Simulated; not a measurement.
We consider CsSnBr3 (Pm-3m, No. 221, 5 atoms in the cell; start mp-27214), described by r²SCAN+rVV10 (PAW).

Run with plane-wave cutoff 560 eV, 6×6×6 k mesh, Fermi–Dirac smearing 0.01 eV, scalar-relativistic PAW data made under PBE.

Cell (relaxed at this level):

```cif
data_Br3CsSn
_chemical_formula_sum 'Cs1 Sn1 Br3'
_space_group_name_H-M_alt 'P 1'
_space_group_IT_number 1
_cell_length_a 5.77496
_cell_length_b 5.77496
_cell_length_c 5.77496
_cell_angle_alpha 90.000
_cell_angle_beta 90.000
_cell_angle_gamma 90.000
loop_
_space_group_symop_operation_xyz
  'x, y, z'
loop_
_atom_site_label
_atom_site_type_symbol
_atom_site_fract_x
_atom_site_fract_y
_atom_site_fract_z
_atom_site_occupancy
Cs1 Cs 0.00000 0.00000 0.00000 1
Sn1 Sn 0.50000 0.50000 0.50000 1
Br1 Br 0.50000 0.00000 0.50000 1
Br2 Br 0.00000 0.50000 0.50000 1
Br3 Br 0.50000 0.50000 0.00000 1
```

Problem. Predict the band gap and direct gap at Γ.

Solution. 
- band gap: 0.46 eV
- direct gap at Γ: 5.72 eV

Spin–orbit coupling is not included.

Computed values are for the static lattice.

Computing time: about 24 core-seconds (a rough figure).

A start named mp-… is a Materials Project structure, which need not be a measured phase.
